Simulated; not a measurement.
Consider a (110) superlattice of 12 layers of AlP and 6 of BeTe (both in the zinc blende type), in-plane lattice that of BeTe; the cell holds Al12P12Be6Te6. Offsets are the edge of BeTe less that of AlP.

Methods: PBE (plane waves to 420 eV, PAW); HSE06 (plane waves to 420 eV, PAW). Geometries and values that name no level are of the first. No spin–orbit coupling; with elements this heavy it can move edges by tenths of an eV. Its k-point mesh 6×4×1, Fermi–Dirac width 0.01 eV. HSE06 ran on meshes of its own (5×4×5); its edges and gaps are taken over the mesh and over extra points off it, mostly where PBE has its edges.

Q: Predict its period, gap and band alignment.

A: 
* **period**: 35.01 Å
* **in-plane lattice vector**: 4.005 Å
* **strain of bulk AlP held on this lattice, in plane and along the normal**: +2.83 %, then -1.51 %
* **PBE gap of the superlattice over the mesh and listed points off it**: 1.30 eV
* **valence offset, BeTe less AlP (PBE)**: +0.35 eV
* **conduction offset, BeTe less AlP (PBE)**: +0.91 eV
* **alignment (PBE)**: type II (staggered)
* **valence offset, BeTe less AlP (HSE06 edges on the PBE line-up)**: +0.37 eV
* **conduction offset, BeTe less AlP (HSE06 edges on the PBE line-up)**: +0.93 eV
* **alignment (HSE06 edges on the PBE line-up)**: type II (staggered)
